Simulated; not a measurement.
Functionals compared on N on the 1x1 (111) surface of ScAl3 (cut with top plane 3 Al + Sc), one in a 1x1 cell, started at the site 'hollow Al-Al-Sc over Al at depth 4.9 Å', in the program (plane waves, PAW). The structure was relaxed with PBE; the other rows are single points on it, each with its references at the same level. Cutoff 420 eV (500 eV for r2SCAN).

Host crystal: ScAl3, a metal or without a clear band gap (PBE).

Set-up: 17 atoms, 7.4 Å thick at the start under the adsorbate (thin: gaps and levels are the slab's own); mesh 6x6x1; 0.1 eV smearing; dipole correction on; 8 atoms held, the rest relaxed; symmetry of the start imposed; no spin, no spin-orbit, no U, no dispersion correction. At the end it is bonded to 2 Al + Sc. In PBE this state lies 0.05 eV over the lowest of the starts that converged ('hollow Al-Al-Sc over Al at depth 2.5 Å'). These notes are the PBE run's. Adsorption energies are against ½ N2(g). A negative adsorption energy means that the adsorbate is more stable on the surface than in its reference.

```csv
functional,adsorption energy (eV),work function of the top face (eV),change of the work function (eV),rough cost of the single point
PBE,-1.01,4.78,0.54,–
RPBE,-0.76,4.68,0.52,very roughly 29 core-seconds
r2SCAN,___,___,___,very roughly 60 core-seconds
```

**Question.** What belongs in the gaps?

**Answer.** 
- r2SCAN, adsorption energy (eV): -1.23
- r2SCAN, work function of the top face (eV): 4.87
- r2SCAN, change of the work function (eV): 0.55

The program is a first-principles code.
